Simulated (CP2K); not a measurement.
**CP2K run on YCuO2 (R-3m, 4 atoms in the cell): self-consistent single point**

Method: LDA (Pade form), GPW, DZVP-MOLOPT-SR-GTH basis, GTH-PADE potentials (GTH_POTENTIALS) in CP2K.

Input as run:

```
&GLOBAL
  PROJECT scf
  RUN_TYPE ENERGY_FORCE
  PRINT_LEVEL LOW
&END GLOBAL
&FORCE_EVAL
  METHOD Quickstep
  STRESS_TENSOR ANALYTICAL
  &DFT
    BASIS_SET_FILE_NAME BASIS_MOLOPT
    POTENTIAL_FILE_NAME GTH_POTENTIALS
    &QS
      METHOD GPW
      EPS_DEFAULT 1E-10
    &END QS
    &MGRID
      CUTOFF 600
      REL_CUTOFF 50
      NGRIDS 5
    &END MGRID
    &SCF
      SCF_GUESS ATOMIC
      EPS_SCF 1E-6
      MAX_SCF 100
      ADDED_MOS 7
      &DIAGONALIZATION
        ALGORITHM STANDARD
      &END DIAGONALIZATION
      &MIXING
        METHOD BROYDEN_MIXING
        ALPHA 0.2
        NBUFFER 10
        BETA 1
      &END MIXING
    &END SCF
    &KPOINTS
      SCHEME MONKHORST-PACK 6 6 6
      GAMMA_CENTERED T
    &END KPOINTS
    &XC
      &XC_FUNCTIONAL PADE
      &END XC_FUNCTIONAL
    &END XC
    &PRINT
      &MO
        EIGENVALUES T
        OCCUPATION_NUMBERS T
        NDIGITS 8
        FILENAME mo
        &EACH
          QS_SCF 0
        &END EACH
        ADD_LAST NUMERIC
      &END MO
      &MULLIKEN OFF
      &END MULLIKEN
    &END PRINT
  &END DFT
  &SUBSYS
    &CELL
      A 6.02785900 0.00000000 0.00000000
      B 4.99386400 3.37585700 0.00000000
      C 4.99386300 1.52957700 3.00945400
      PERIODIC XYZ
    &END CELL
    &COORD
      SCALED
      Y        0.50000000     0.50000000     0.50000000
      Cu       0.00000000     0.00000000     0.00000000
      O        0.10643900     0.10643900     0.10643900
      O        0.89356100     0.89356100     0.89356100
    &END COORD
    &KIND Y
      BASIS_SET DZVP-MOLOPT-SR-GTH-q11
      POTENTIAL GTH-PADE-q11
    &END KIND
    &KIND Cu
      BASIS_SET DZVP-MOLOPT-SR-GTH-q11
      POTENTIAL GTH-PADE-q11
    &END KIND
    &KIND O
      BASIS_SET DZVP-MOLOPT-SR-GTH-q6
      POTENTIAL GTH-PADE-q6
    &END KIND
  &END SUBSYS
  &PRINT
    &FORCES ON
    &END FORCES
    &STRESS_TENSOR ON
    &END STRESS_TENSOR
  &END PRINT
&END FORCE_EVAL
```

Log, with long lists cut:

```
 GLOBAL| Method name                                                        CP2K
 GLOBAL| Project name                                                        scf
 GLOBAL| Run type                                                   ENERGY_FORCE

 TOTAL NUMBERS AND MAXIMUM NUMBERS

  Total number of            - Atomic kinds:                                   3
                             - Atoms:                                          4
                             - Shell sets:                                     4
                             - Shells:                                        25
                             - Primitive Cartesian functions:                 23
                             - Cartesian basis functions:                     89
                             - Spherical basis functions:                     77

  Maximum angular momentum of- Orbital basis functions:                        3
                             - Local part of the GTH pseudopotential:          2
                             - Non-local part of the GTH pseudopotential:      4

 SCF PARAMETERS         Density guess:                                    ATOMIC
                        max_scf:                                             100
                        max_diis:                                              4
                        eps_scf:                                        1.00E-06
                        eps_diis:                                       1.00E-01
                        eps_eigval:                                     1.00E-05
                        level_shift [a.u.]:                             0.000000
                        added MOs                                         7    0
                        Mixing method:                            BROYDEN_MIXING
                                                charge density mixing in g-space
                        No outer SCF

 Extrapolation method: initial_guess

 Number of electrons:                                                         34
 Number of occupied orbitals:                                                 17
 Number of molecular orbitals:                                                24

 Number of orbital functions:                                                 77
 Number of independent orbital functions:                                     77

 SCF WAVEFUNCTION OPTIMIZATION

  Step     Update method      Time    Convergence         Total energy    Change
     1 NoMix/Diag. 0.20E+00      -     1.60440801      -118.8152130438 -1.19E+02
     2 Broy./Diag. 0.20E+00      -     0.35352722      -117.8020114022  1.01E+00
     3 Broy./Diag. 0.20E+00      -     0.08372513      -117.1143121987  6.88E-01
     4 Broy./Diag. 0.20E+00      -     0.09034835      -118.2025645957 -1.09E+00
     5 Broy./Diag. 0.20E+00      -     0.03142833      -118.7343867875 -5.32E-01
     6 Broy./Diag. 0.20E+00      -     0.02034755      -118.5601795169  1.74E-01
     7 Broy./Diag. 0.20E+00      -     0.00614413      -118.6839089866 -1.24E-01
   [... 4 lines left out ...]
    12 Broy./Diag. 0.20E+00      -     0.00006597      -118.7290558691  7.89E-03
    13 Broy./Diag. 0.20E+00      -     0.00006859      -118.7279444472  1.11E-03
    14 Broy./Diag. 0.20E+00      -     0.00001210      -118.7275402131  4.04E-04
    15 Broy./Diag. 0.20E+00      -     0.00002891      -118.7275214329  1.88E-05
    16 Broy./Diag. 0.20E+00      -     0.00000053      -118.7274836260  3.78E-05

  *** SCF run converged in    16 steps ***

  Electronic density on regular grids:        -33.9999999817        0.0000000183
  Core density on regular grids:               33.9999999975       -0.0000000025
  Total charge density on r-space grids:        0.0000000158
  Total charge density g-space grids:           0.0000000158

  Overlap energy of the core charge distribution:               0.00000018792248
  Self energy of the core charge distribution:               -218.28659490347209
  Core Hamiltonian energy:                                     60.80275016330004
  Hartree energy:                                              58.30229837070752
  Exchange-correlation energy:                                -19.54593744447545

  Total energy:                                              -118.72748362601753

 ENERGY| Total FORCE_EVAL ( QS ) energy [hartree]           -118.727496056663853

 FORCES| Atomic forces [hartree/bohr]
 FORCES|   Atom     x               y               z               |f|
 FORCES|      1 -5.25673862E-09  4.96590364E-09  2.29919021E-09   7.58813386E-09
 FORCES|      2 -1.41947722E-08 -9.69375959E-09 -7.83070809E-09   1.88886347E-08
 FORCES|      3  4.17049190E-03  1.27739909E-03  7.83630976E-04   4.43157180E-03
 FORCES|      4 -4.17047247E-03 -1.27739437E-03 -7.83625448E-04   4.43155118E-03
 FORCES| Sum    -2.00607239E-11 -6.20321524E-12 -4.06058433E-12
 FORCES| Total atomic force                                       2.13869322E-11

 STRESS| Analytical stress tensor [bar]
 STRESS|                        x                   y                   z
 STRESS|      x       -5.80318812219E+04  -1.48491774434E+03  -9.10681414638E+02
 STRESS|      y       -1.48491774434E+03  -5.36395596304E+04  -2.79237178939E+02
 STRESS|      z       -9.10681414638E+02  -2.79237178939E+02  -5.33562475697E+04
 STRESS| 1/3 Trace                                            -5.50092294740E+04
```

The run converged in 16 iterations.

The starting cell comes from a database of computed structures (which also holds hypothetical and non-ambient phases and stackings), without a prior relaxation at this level. Values carry the incompleteness of an atom-centred basis. With a pressure of about -6 GPa the cell is away from its equilibrium volume at this level.

Cost on one core of a shared machine: roughly 2 min.
